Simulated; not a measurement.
The reference is CaCl₂ (space group Pnnm, No. 58; a = 6.1968 Å, b = 6.4202 Å, c = 4.1255 Å).

Modification: every lattice vector is stretched by 1.90 %, atoms relaxed at fixed cell.

Levels (PAW): PBEsol (420 eV, scalar-relativistic without spin-orbit coupling); r2SCAN (500 eV, no SOC); HSE06 (420 eV, without spin-orbit coupling).

At the geometry relaxed with PBEsol, these levels gave the following band gaps, in shuffled order: (a) 5.26 eV, (b) 6.84 eV, (c) 5.95 eV.

Task: Match each gap to its level.

Result: (a) PBEsol; (b) HSE06; (c) r2SCAN.

Single points use the geometry relaxed with PBEsol. The cells carry an imposed strain or load. Whether these cells are dynamically stable was not tested.
